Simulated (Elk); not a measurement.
Elk run on Sn (P-1, 2 atoms in the cell): self-consistent single point.

Method of the run: Elk 10.2.4 with PBE, all-electron FP-LAPW, Elk's shipped species files, APW+lo basis with extra local orbitals.

The change in words: atoms moved at random. Reference geometry:
```yaml
crystal:
  lattice:
    - [-2.91500, 2.91500, 1.59000]
    - [2.91500, -2.91500, 1.59000]
    - [2.91500, 2.91500, -1.59000]
  atoms:
    - { symbol: Sn, position: [0.25000, 0.75000, 0.50000] }
    - { symbol: Sn, position: [0.00000, 0.00000, 0.00000] }
```

Reference input (self-consistent single point, DFT, PBE, all-electron FP-LAPW, Elk's shipped species files, APW+lo basis with extra local orbitals): xctype = 20; rgkmax = 8; stype = 0; swidth = 0.00367493 Ha; ngridk = 8 8 8; gmaxvr = 16 1/bohr; nxlo = 2; lorbcnd = true; lmaxi = 2. This run's input differs from it in these lines:

```diff
@@ -36,4 +36,4 @@
   2   : natoms; atposl, bfcmt below
-  0.2500000000  0.7500000000  0.5000000000    0.0 0.0 0.0
-  0.0000000000  0.0000000000  0.0000000000    0.0 0.0 0.0
+  0.2558800000  0.7468560000  0.5021690000    0.0 0.0 0.0
+  -0.0058800000  0.0031440000  -0.0021690000    0.0 0.0 0.0
```

Log, with long lists cut:

```
│ Self-consistent loop started │
│ Loop number : 1 │
 total energy                :     -12364.9667248
│ Loop number : 2 │
 total energy                :     -12364.9615159
RMS change in Kohn-Sham potential (target) :   0.9540116701E-01 (  0.1000000000E-05)
Absolute change in total energy (target)   :   0.5208887276E-02 (  0.1000000000E-03)
│ Loop number : 3 │
 total energy                :     -12364.7195140
RMS change in Kohn-Sham potential (target) :   0.9168805503E-01 (  0.1000000000E-05)
Absolute change in total energy (target)   :   0.2433041483     (  0.1000000000E-03)
│ Loop number : 4 │
   [... lines left out ...]
Absolute change in total energy (target)   :   0.1174997804E-02 (  0.1000000000E-03)
│ Loop number : 13 │
 total energy                :     -12358.3548574
RMS change in Kohn-Sham potential (target) :   0.4976517264E-07 (  0.1000000000E-05)
Absolute change in total energy (target)   :   0.2819248894E-03 (  0.1000000000E-03)
│ Loop number : 14 │
 total energy                :     -12358.3548563
RMS change in Kohn-Sham potential (target) :   0.2270656243E-07 (  0.1000000000E-05)
Absolute change in total energy (target)   :   0.7166234718E-04 (  0.1000000000E-03)
Convergence targets achieved

│ Loop number : 15 │

Energies :
 Fermi                       :     0.248035255022
 total energy                :     -12358.3548563

Density of states at Fermi energy :    33.15303596
 (states/Hartree/unit cell)

Estimated indirect band gap :   0.2675802035E-03
 from k-point    121 to k-point    158
Estimated direct band gap   :   0.5590561641E-02
 at k-point    172

Charges :
 core                        :    60.00000000
 valence                     :    40.00000000
 interstitial                :    3.764072696
 muffin-tins (core leakage)
  species :    1 (Sn)
   atom    1                 :    48.11796365     (  0.6710737086E-04)
   atom    2                 :    48.11796365     (  0.6710737086E-04)
 total in muffin-tins        :    96.23592730
 total calculated charge     :    99.99355948
 total charge                :    100.0000000
 error                       :   0.6440518891E-02

│ Self-consistent loop stopped │
```

The run converged in 15 iterations. The count includes the last loop, which Elk runs after its targets are met. Against the reference run the total energy rises by 6.1 meV/atom.

The starting cell has typed, rounded lattice constants, without a prior relaxation at this level. For this run, on top of that: atoms moved at random. Values depend on the basis (sphere radii, cutoffs, local orbitals), which need not be converged. The log's line on a gap gives a spacing of levels on this mesh, which the program prints for metals too.

Cost on one core of a shared machine: roughly 70 s.
